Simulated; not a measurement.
Starting structure for the (100) surface of germanium, c(4x2) alternately buckled dimers (bottom of the slab: dihydride, held).

```
CELL_PARAMETERS angstrom
      8.14587     4.07294     0.00000
      0.00000     8.14587     0.00000
      0.00000     0.00000    27.50000
ATOMIC_POSITIONS crystal
  Ge 0.25000 0.37500 0.33155
  Ge 0.75000 0.12500 0.33155
  Ge 0.25000 0.87500 0.33155
  Ge 0.75000 0.62500 0.33155
  Ge 0.25000 0.12500 0.38392
  Ge 0.25000 0.62500 0.38392
  Ge 0.75000 0.37500 0.38392
  Ge 0.75000 0.87500 0.38392
  Ge 0.00000 0.25000 0.43628
  Ge 0.50000 0.00000 0.43628
  Ge 0.00000 0.75000 0.43628
  Ge 0.50000 0.50000 0.43628
  Ge 0.00000 0.00000 0.48865
  Ge 0.00000 0.50000 0.48865
  Ge 0.50000 0.25000 0.48865
  Ge 0.50000 0.75000 0.48865
  Ge 0.25000 0.37500 0.54101
  Ge 0.75000 0.12500 0.54101
  Ge 0.25000 0.87500 0.54101
  Ge 0.75000 0.62500 0.54101
  Ge 0.25000 0.12500 0.59337
  Ge 0.25000 0.62500 0.59337
  Ge 0.75000 0.37500 0.59337
  Ge 0.75000 0.87500 0.59337
  Ge 0.00000 0.25000 0.64574
  Ge 0.50000 0.00000 0.64574
  Ge 0.00000 0.75000 0.64574
  Ge 0.50000 0.50000 0.64574
  Ge 0.09679 0.95160 0.70499
  Ge 0.09679 0.45160 0.67972
  Ge 0.40321 0.29840 0.70499
  Ge 0.40321 0.79840 0.67972
  H  0.39806 0.30097 0.29501
  H  0.10194 0.44903 0.29501
  H  0.89806 0.05097 0.29501
  H  0.60194 0.19903 0.29501
  H  0.39806 0.80097 0.29501
  H  0.10194 0.94903 0.29501
  H  0.89806 0.55097 0.29501
  H  0.60194 0.69903 0.29501
```

Calculation: PBE (plane waves to 420 eV, PAW).

Set-up: 40 atoms, 11.3 Å thick at the start with caps and adatoms (thin: gaps and levels are the slab's own); mesh 4x4x1; 0.025 eV smearing; dipole correction on; 16 atoms held, the rest relaxed; held to the start's symmetry, so lower structures may exist; no spin (no spin-polarised run to compare, though such a face may carry moments), no spin-orbit, no U. Held atoms (counted from 1): 1, 2, 3, 4, 5, 6, 7, 8, 33, 34, 35, 36, 37, 38, 39, 40.

Question: Which atoms move most when this structure relaxes, how far, and what energy is gained?

Answer: the energy falls by 0.70 eV. In PBE it is, or lies within 0.01 eV a 1x1 cell of, the lowest of the 5 structures of its composition computed so far; subsurface sites and larger cells were not tried. Moves over a fifth of the largest (Å, atoms counted from 1):

```tsv
atom	Δx	Δy	Δz
Ge30	0.22	0.00	-0.13
Ge32	-0.22	0.00	-0.13
Ge25	0.09	-0.14	0.04
Ge26	-0.09	0.14	0.04
Ge27	0.09	0.14	0.04
Ge28	-0.09	-0.14	0.04
Ge29	-0.14	0.00	0.05
Ge31	0.14	0.00	0.05
Ge21	0.00	0.00	-0.14
Ge22	0.00	0.00	-0.14
Ge17	0.03	0.00	-0.11
Ge19	-0.03	0.00	-0.11
Ge23	0.00	-0.01	0.12
Ge24	0.00	0.01	0.12
Ge20	0.00	0.00	0.10
Ge18	0.00	0.00	0.07
Ge13	-0.05	0.00	-0.03
Ge15	0.05	0.00	-0.03
```

Path of the relaxation:

| step | E − E_final (eV) | largest force component (eV/Å) |
|---|---|---|
| 1 | 0.704 | 1.135 |
| 2 | 0.068 | 0.398 |
| 3 | 0.003 | 0.075 |
| 4 | 0.000 | 0.020 |
